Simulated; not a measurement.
Cost and result by functional for the adsorption energy of H2O on the 1x1 (100) surface of monoclinic ZrO2 (cut with top plane 2 O), one in a 1x1 cell, started at the site 'bridge O-O (span 5.4 Å)', in the program (plane waves, PAW). Single points on the PBE structure, on one kind of machine; costs are rough ratios of the slab run's core time (references not counted) to the cheapest single point. r2SCAN's cost holds its higher cutoff (500 against 420 eV). Differences are taken against HSE06 for comparison alone: no measured value is at hand, so the table doesn't rank accuracy. HSE06 ran on a coarser k-mesh, which lowers its cost and may carry part of its shift.

Host crystal: monoclinic ZrO2, with a band gap (PBE, scalar-relativistic without spin-orbit coupling).

Set-up: 27 atoms, 9.4 Å thick at the start under the adsorbate (thin: gaps and levels are the slab's own); mesh 4x4x1; 0.01 eV smearing; dipole correction on; 12 atoms held, the rest relaxed; no symmetry held; no spin, no spin-orbit, no U, no dispersion correction. At the end it is bonded to Zr. In PBE it is, or lies within 0.03 eV of, the lowest of the starts that converged. These notes are the PBE run's. Adsorption energies are against H2O(g). A negative adsorption energy means that the adsorbate is more stable on the surface than in its reference.

```json
[
 {"functional": "RPBE", "relative cost": "1", "adsorption energy (eV)": "-0.98", "less HSE06 (eV)": "0.39"},
 {"functional": "r2SCAN", "relative cost": "2", "adsorption energy (eV)": "-1.53", "less HSE06 (eV)": "-0.16"},
 {"functional": "HSE06", "relative cost": "30", "adsorption energy (eV)": "-1.37", "less HSE06 (eV)": "0.00"},
 {"functional": "PBE (the relaxed run's value)", "relative cost": "–", "adsorption energy (eV)": "-1.30", "less HSE06 (eV)": "0.07"}
]
```

The values span 0.55 eV, while the single points' costs differ by a factor of roughly 30. Differences are of unrounded values.

The program is a code for electronic structure.
